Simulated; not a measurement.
Coverage and cell size: H on the 1x1 (001) (indexed on the two-atom tetragonal cell) surface of TiAl (cut with top plane Ti), one adsorbate a cell. Energies against ½ H2(g), without zero-point or thermal terms. Symmetry holds H over its starting site while its height relaxes, so the bridge and top sites need not be stable minima.

Calculation: PBE (plane waves to 420 eV, PAW).

| site, area an adsorbate | atoms | E_ads (eV) | height (Å) | Δ work function (eV) | rough cost |
|---|---|---|---|---|---|
| bridge Ti-Ti (span 2.8 Å), 8 Å² | 6 | ___ | 1.22 | 0.62 | around 50 core-seconds (rough) |
| bridge Ti-Ti (span 2.8 Å), 32 Å² | 21 | -0.79 | 1.32 | ___ | about 5 core-minutes (a rough figure) |
| hollow Ti-Ti-Ti-Ti over Al at depth 1.9 Å, 8 Å² | 6 | -1.01 | 0.75 | -0.50 | about 30 core-seconds (a rough figure) |
| hollow Ti-Ti-Ti-Ti over Al at depth 1.9 Å, 32 Å² | 21 | -1.06 | 0.90 | -0.09 | roughly 3 core-minutes |
| top Ti, 8 Å² | 6 | 0.27 | 1.73 | 2.55 | very roughly 40 core-seconds |
| top Ti, 32 Å² | 21 | ___ | 1.76 | ___ | around 4 core-minutes (rough) |

### Question
Some entries are withheld; supply them.

### Answer

- bridge Ti-Ti (span 2.8 Å), 8 Å², E_ads (eV): -0.67
- bridge Ti-Ti (span 2.8 Å), 32 Å², Δ work function (eV): -0.04
- top Ti, 32 Å², E_ads (eV): -0.09
- top Ti, 32 Å², Δ work function (eV): 0.18
